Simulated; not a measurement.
Surface energy of the (100) surface of fluorite-type NiSi2 in its 1x1 cell (cut with top plane Ni, bottom plane 2 Si), outermost plane spacing 1.36 Å in the ideal cut, worked from total energies, which count from the potentials' own zero.

All values below come from PBE (plane waves to 420 eV, PAW).

Set-up: 12 atoms, Ni4Si8, 9.5 Å thick at the start (thin: gaps and levels are the slab's own); mesh 10x10x1; 0.1 eV smearing; dipole correction on; all atoms relaxed; symmetry of the start imposed; no spin (magnetic order not tried), no spin-orbit, no U.

```json
[
 {"quantity": "slab, Ni4Si8", "value": "-28446.7356 eV"},
 {"quantity": "bulk cell, NiSi2, on the slab's in-plane mesh", "value": "-7112.4047 eV"},
 {"quantity": "area of one face", "value": "14.825 Å²"}
]
```

Problem. What surface energy follows, as the mean over the slab's two faces?

Solution. the slab holds N = 4 bulk cells, so E(slab) − N·E(bulk) = 2.883 eV. Divided by 2A = 29.65 Å² this is 97.2 meV/Å², and with 1 eV/Å² = 16.02 J/m², γ = 1.56 J/m².
